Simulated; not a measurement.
CsPbCl3: response to strain

The parent structure is CsPbCl3 in the cubic perovskite structure (space group Pm-3m, No. 221; a = 5.6188 Å). Axes: x, y, z lie along the cube axes.

Strains are applied to the cell and any free atomic positions relax; under biaxial strain the out-of-plane vector relaxes too.

Calculations: PBEsol, spin-orbit coupling left out.

Notes on the quantities. in-plane stress: mean in-plane stress (compression positive); energy relative to the base: free energy F.

```json
[
 {"variant": "base", "in-plane stress": "–", "out-of-plane strain": "–", "energy relative to the base": "0 meV/atom"},
 {"variant": "biaxial strain −3.00 %, plane normal [001], relaxed out of plane", "in-plane stress": "+2.4 GPa", "out-of-plane strain": "(withheld)", "energy relative to the base": "+15 meV/atom"},
 {"variant": "biaxial strain −2.40 %, plane normal [001], relaxed out of plane", "in-plane stress": "+1.8 GPa", "out-of-plane strain": "+0.69 %", "energy relative to the base": "(withheld)"},
 {"variant": "biaxial strain −1.80 %, plane normal [001], relaxed out of plane", "in-plane stress": "+1.3 GPa", "out-of-plane strain": "+0.51 %", "energy relative to the base": "+5.0 meV/atom"},
 {"variant": "biaxial strain −1.20 %, plane normal [001], relaxed out of plane", "in-plane stress": "+0.8 GPa", "out-of-plane strain": "+0.34 %", "energy relative to the base": "+2.2 meV/atom"},
 {"variant": "biaxial strain −0.60 %, plane normal [001], relaxed out of plane", "in-plane stress": "(withheld)", "out-of-plane strain": "(withheld)", "energy relative to the base": "+0.5 meV/atom"}
]
```

Problem. Fill in the withheld entries from the trend.

Solution. 
- biaxial strain −3.00 %, plane normal [001], relaxed out of plane, out-of-plane strain: +0.87 %
- biaxial strain −2.40 %, plane normal [001], relaxed out of plane, energy relative to the base: +9.1 meV/atom
- biaxial strain −0.60 %, plane normal [001], relaxed out of plane, in-plane stress: +0.4 GPa
- biaxial strain −0.60 %, plane normal [001], relaxed out of plane, out-of-plane strain: +0.17 %

No phonon test of stability was made. Many cubic perovskites are stable only at high temperature; tilts and polar distortions were not tested. This is not the structure that CsPbCl3 has at room temperature and ambient pressure.
